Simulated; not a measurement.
## WS2: element substitutions

Take WS₂ in the 2H-MoS2 type structure (space group P6_3/mmc, No. 194; a = 3.1700 Å, c = 12.4918 Å; layered, stacked along the Cartesian z axis) as the base.

Each row replaces one element on all its sites; cell and atoms are relaxed.

All numbers come from an electronic-structure code, r2SCAN+rVV10, PAW, cutoff 500 eV, without spin-orbit coupling.

Problem. Only one of these keeps a band gap. Which?
A. S → Si
B. S → Ru
C. W → Mo

Solution. C, W → Mo. Computed: S → Si: zero; S → Ru: zero; W → Mo: 1.01 eV

With W present, leaving out spin-orbit coupling can change the band edges. Whether these cells are dynamically stable was not tested. As relaxed here, WSi2 and Ru2W are hypothetical phases, not in the database extracts checked. The final runs are not spin-polarised. Both kept the space group P6_3/mmc but collapsed on relaxing into dense structures that are no longer layered: W has 12 near neighbours, against 6 in WS2. Their zero gaps belong to these collapsed structures.
